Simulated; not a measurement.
Worked calculations on one periodic cell of amorphous Al$_{28}$O$_{45}$Y$_{2}$: Al28O45Y2, 75 atoms, volume 859.7 Å³, made by a melt-quench on the CHGNet potential and relaxed with DFT. O atoms were pushed apart under 1.9 Å during the dynamics, to hinder bonds among them. It is a model cell: composition and starting density were chosen by hand, and all elements were melted together. Cycles of charging were run to anneal it. Method: PBE, scalar-relativistic without spin-orbit coupling (plane waves to 420 eV, PAW). Sampling: a 2×2×2 Γ-centred mesh; Fermi-Dirac width 0.02 eV; no spin polarisation. Its volume was relaxed, its shape was free, and it stands at a mean pressure of 0.0 GPa with stress components up to 0.1 GPa; the relaxation ran on the zone centre alone. Its density went from a set 3.27 to 3.19 g/cm³. The cell is small and was quenched far faster than a real film, so it is one sample of the glass.

Question: Count formal charges (Al +3, O -2, Y +3). What does the count lead one to expect at the Fermi level, and what does the calculation give?

Answer: 28 × (+3) + 45 × (-2) + 2 × (+3) = 0. The charges balance, so the anion-derived valence states can be full and a gap can open. On this mesh the highest filled and lowest empty level lie 3.28 eV apart; localised defect or tail levels set that (at the zone centre the more localised edge state sits most on one O atom with neighbours Al 1.79 Å, Al 1.93 Å, Al 2.01 Å), and the nearest spread-out levels lie 4.0 eV apart.

Four energies for an added electron at PBE on the zone centre alone (charged cells in a uniform background, spin-polarised): neutral at the neutral geometry -48384.343 eV; charged at the neutral geometry -48375.623 eV; charged and relaxed -48375.641 eV; neutral at the charged geometry -48384.321 eV.

Question: Find the two relaxation energies and their sum, the reorganisation energy.

Answer: On charging: -48375.623 − (-48375.641) = 0.018 eV. On discharging: -48384.321 − (-48384.343) = 0.022 eV. The sum is 0.040 eV. The carrier's level spreads over 65 of the 75 atoms' worth, more than a fifth of the atoms or a third of the atoms of its main element (six at least), and the sum is small, so it counts as a band carrier, whose relaxation energy shrinks as the cell grows. PBE's self-interaction favours spread-out carriers, so a hybrid can localise more.

Four energies for a hole at PBE on the zone centre alone (charged cells in a uniform background, spin-polarised): neutral at the neutral geometry -48384.343 eV; charged at the neutral geometry -48389.600 eV; charged and relaxed -48390.038 eV; neutral at the charged geometry -48383.165 eV.

Question: Find the two relaxation energies and their sum, the reorganisation energy.

Answer: On charging: -48389.600 − (-48390.038) = 0.438 eV. On discharging: -48383.165 − (-48384.343) = 1.178 eV. The sum is 1.616 eV. The carrier's level spreads over 3 of the 75 atoms' worth, so it counts as localised, most on one O atom with neighbours Al 1.78 Å, Al 2.01 Å, Al 2.08 Å, Y 2.51 Å (neutral geometry). The values are uncorrected: the image energy of a point charge in this cell, 2.84 × 14.40 / (2 × 9.5) ≈ 2 eV before screening, is screened by electrons alone at the fixed geometry and by ions too after relaxing, and the carrier can be spread before it relaxes, so each term can be off by up to that value times 1/ε∞, some tenths of an eV. PBE's self-interaction favours spread-out carriers, so a hybrid can localise more.
